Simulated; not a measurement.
Take BN in the h-BN type structure (space group P6_3/mmc, No. 194; a = 2.506 Å, c = 6.615 Å) as the base.

All numbers come from PBE-D3(BJ), spin-orbit coupling left out.

One change was made to it. Results:

The lattice parameter a decreases by 0.004 Å (2.506 Å → 2.502 Å); the smallest direct gap drops by 0.11 eV, from 4.64 eV to 4.53 eV; the band gap drops by 0.08 eV (4.24 eV → 4.16 eV).

**Question.** Which of these changes matches the shifts?
(A) P = 1.8 GPa
(B) P = 60 GPa
(C) P = 4.2 GPa

**Answer.** A, P = 1.8 GPa. For comparison, the band gap in the other runs: P = 60 GPa gives 3.64 eV; P = 4.2 GPa gives 4.09 eV.

Relaxations can't break the symmetry they start with, and stability was not tested. At 60 GPa the real material may have changed phase.
